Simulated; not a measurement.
## Effect of isotropic strain −1.15 % on Mg2Sn

The reference is Mg$_{2}$Sn (space group Fm-3m, No. 225; a = 6.818 Å; relaxed with 0.1 eV smearing).

Modification: every lattice vector is shortened by 1.15 %, atoms relaxed at fixed cell.

Calculations: PBE (PAW; 420 eV plane waves; no spin-orbit coupling). k-mesh 15×15×15 (Γ-centred); smearing 0.1 eV (Fermi–Dirac).

The volume per atom shrinks by 0.90 Å³ (26.41 Å³ → 25.51 Å³) and the space group is still Fm-3m (No. 225). The shortest interatomic distance decreases by 0.034 Å, from 2.952 Å to 2.918 Å and the energy rises by 4.1 meV/atom. The band gap is still zero.

Final structure:

```
CELL_PARAMETERS angstrom
      0.00000     3.36959     3.36959
      3.36959     0.00000     3.36959
      3.36959     3.36959     0.00000
ATOMIC_POSITIONS crystal
  Sn 0.00000 0.00000 0.00000
  Mg 0.25000 0.25000 0.25000
  Mg 0.75000 0.75000 0.75000
```

Whether these cells are dynamically stable was not tested.
